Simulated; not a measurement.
System: hexagonal WC. Method: LDA (PAW).

Numerical settings: plane-wave cutoff 520 eV, 24×24×22 k mesh (along the axes of the cell as run), Fermi–Dirac smearing of 0.057 eV, no spin polarisation, scalar-relativistic PAW data made under PBE.

Computed at the level's own relaxed cell.

Hill averages of the elastic tensor: K = 423.1 GPa, G = 304.3 GPa. Volume 10.127 Å³/atom, mean atomic mass 97.925 u.

Work out the density, the sound velocities of a polycrystal and the elastic Debye temperature, and Pugh's ratio at this level.

ρ = 1.66054 × 97.925/10.127 = 16.057 g/cm³. v_l = √[(K + 4G/3)/ρ] = 7.185 km/s and v_t = √(G/ρ) = 4.353 km/s. The mean follows from 3/v_m³ = 1/v_l³ + 2/v_t³: v_m = 4.811 km/s. Θ_D = (ħ/k_B) v_m (6π²/V)^(1/3) = 76.38 K Å s/km × 4.811 × 1.8016 Å⁻¹ = 662 K, counting all atoms of the cell. K/G = 1.39, to be set beside Pugh's rough bound of 1.75 between brittle and ductile metals.
